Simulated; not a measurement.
Results of PBE (plane waves, PAW) for GaSe (P-6m2, No. 187).

Numerical settings: plane-wave cutoff 520 eV, 12×12×2 k mesh (along the axes of the cell as run), Fermi–Dirac smearing 0.01 eV, scalar-relativistic PAW data made under PBE.

Computed at the level's own relaxed cell.

What does this level give for the lattice parameter a and c axis length?


* **lattice parameter a**: 3.815 Å
* **c axis length**: 18.146 Å

Note: for a layered or molecular solid the relaxed cell lies over 5 % above the published volume, where the minimum can be shallow; the cell comes from a level without a dispersion term, which matters for the spacing of layers, chains or molecules; the volume lies 18 % above that of the published cell.

Computed values are for the static lattice.

Computing time: roughly 7 core-minutes.

The program is a quantum-chemistry and plane-wave code.
